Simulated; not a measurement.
## Response to strain in Cd

Base system: Cd in the hcp (Mg type) structure (space group P6_3/mmc, No. 194; a = 3.0294 Å, c = 5.7589 Å; relaxed with 0.1 eV smearing). Axes: x lies along a and z along c of the hexagonal cell.

Strains are applied to the cell and any free atomic positions relax; under biaxial strain the out-of-plane vector relaxes too.

Method: plane-wave PAW DFT at the PBE level (unnamed code 420 eV), no spin-orbit coupling.

Notes on the quantities. pressure: mean of the normal stresses, compression positive.

| change | pressure | shortest interatomic distance | space group |
|---|---|---|---|
| base | 0.0 GPa | 3.029 Å | P6_3/mmc (No. 194) |
| biaxial strain +0.62 %, plane normal [001], relaxed out of plane | (withheld) | (withheld) | P6_3/mmc (No. 194) |
| biaxial strain +1.18 %, plane normal [001], relaxed out of plane | -0.5 GPa | 3.065 Å | P6_3/mmc (No. 194) |
| uniaxial strain ε_zz = +0.44 % | -0.1 GPa | 3.029 Å | P6_3/mmc (No. 194) |
| tensor shear ε_xz = +0.73 % | 0.0 GPa | 3.029 Å | C2/c (No. 15) |

Task: What belongs in the blanks?

Result: 
- biaxial strain +0.62 %, plane normal [001], relaxed out of plane, pressure: -0.3 GPa
- biaxial strain +0.62 %, plane normal [001], relaxed out of plane, shortest interatomic distance: 3.048 Å

No phonon test of stability was made.
